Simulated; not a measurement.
Structure of amorphous Si24Ge24 (periodic cell):

```
GeSi
1.0
    9.34673     0.77922     0.67103
    0.77922    10.87551     0.23599
    0.67103     0.23599    10.18913
Si Ge
24 24
Cartesian
  9.52635  10.16879   3.56340
 10.36813  10.84102   5.69897
  8.27111   7.85407   6.88792
  1.39934   4.03221   9.89973
  2.44535   7.05920   7.60962
  6.17896   9.00510   9.15335
  9.97848   2.52909  10.42651
  9.01309  10.58231   9.42236
  7.12013  10.68981   1.29153
  8.90416   6.40197  10.67226
  0.17487   0.51806   1.67582
  2.05072   5.43487   3.00104
  6.96713   1.28389   7.94221
  7.32050   5.21710   9.36885
  4.66519   1.53285   8.33743
  8.47729   8.29093   9.21830
  3.64326   4.04760   4.33859
  1.09172   7.85316   5.81097
  4.72465   7.68993  10.31498
  8.04498   1.72126   5.85560
  5.05639   5.40948  10.07543
  2.63708   4.16283   1.13674
  6.11436   8.88462   6.77604
  2.21966   4.71551   7.83669
  2.56036   0.34899   2.06813
  3.13369   7.55883   4.31214
  7.94946   2.70513   3.54931
  3.77475   2.48069   2.44934
  5.90938  10.86258   5.31204
  7.70968   2.89881   9.67546
  4.47219   3.97685   8.17985
  1.98410  10.64892   8.66403
  9.21970   3.83867   6.17259
  4.85623   7.61252   2.43289
  2.93724   0.69643   6.69230
  7.67465   5.53527   6.94333
  6.17883   2.13191   1.80928
  5.44737   4.79821   5.99294
  2.21337   3.08411   6.06622
  0.89339   7.35871   1.77440
  5.54394  10.99221  10.50948
  9.19705   4.94276   3.88440
  7.94710   6.95994   2.86219
  5.92205   5.21030   2.18949
  7.11460   9.42772   3.35695
  3.45702  10.07196   4.49828
  4.53046   7.09610   6.31652
  2.52783   8.34314   9.72401
```

Method: PBE, scalar-relativistic without spin-orbit coupling (plane waves to 420 eV, PAW). Neutral PBE cell, relaxed on the single k-point (1/4, 1/4, 1/4); sampling for its pressure and energy: a 2×2×2 Γ-centred mesh; Fermi-Dirac width 0.05 eV; no spin polarisation.

Preparation: random packing, a CHGNet melt and quench, and a DFT relaxation. The hot cell started wider than the set density and was brought back towards it in steps. It is the lowest in DFT energy of 4 quenches. It is a model cell: composition and starting density were chosen by hand, and all elements were melted together. No dispersion term was used. A short ab initio anneal came between quench and relaxation. Its density started from a set value of 3.66 and ended at 3.92 g/cm³. That is denser than crystalline silicon and germanium taken together in equal parts at this level, whereas real amorphous Si-Ge is slightly less dense than its crystal, so the cell is packed too tightly, and its energy and gap belong to this dense model and not to a good film. The quench (nominally 100 K/ps over its main leg) was far faster than any real one, so the model tends to hold more defects than a real film. One small periodic cell is one sample of the glass; other quenches scatter about these values. Volume and shape were free in the relaxation.

Question: Give the pressure, the energy against reference phases and the spacing of the highest filled and lowest empty levels.

Answer: 
- Pressure on a 2×2×2 Γ-centred mesh = 4.9 kbar (left over from relaxing the cell on a single k-point, so a sampling effect and no property of the glass)
- Largest force and stress component on that mesh (the relaxation ran on one k-point at (1/4, 1/4, 1/4)) = 0.27 eV/Å and 0.6 GPa
- Energy relative to germanium + silicon (lowest mix at this level among the phases computed, not always the ambient ones) = 0.276 eV/atom
- Gap on a 2×2×2 Γ-centred mesh (PBE) = within the smearing (under twice its width)

Question: At PBE and the zone centre, how localised are the states just below and above the Fermi level (participation number: the atoms over which a state spreads)?

Answer: The highest filled state is spread over 24.5 atoms' worth, largest on Ge34, with weights by element (charge in smoothed Voronoi cells) Ge 0.61, Si 0.39. The lowest empty state is spread over 28.2 atoms' worth, largest on Ge34, with weights by element (charge in smoothed Voronoi cells) Ge 0.65, Si 0.35.

On the 2×2×2 mesh the levels at the Fermi energy are partly filled, though at the zone centre alone a spacing of 0.33 eV remains. A closed spacing in one fast-quenched cell at PBE doesn't show the material to be a metal.

Cut-offs for bonds: Si-Si 2.66 Å, Si-Ge 2.80 Å, Ge-Ge 2.85 Å.

A PBE run on the one k-point at (1/4, 1/4, 1/4), where the levels are 0.42 eV apart, started with 1 μB on atoms that lack a bond or may hold spare charge lost its moments; other starts weren't tried.
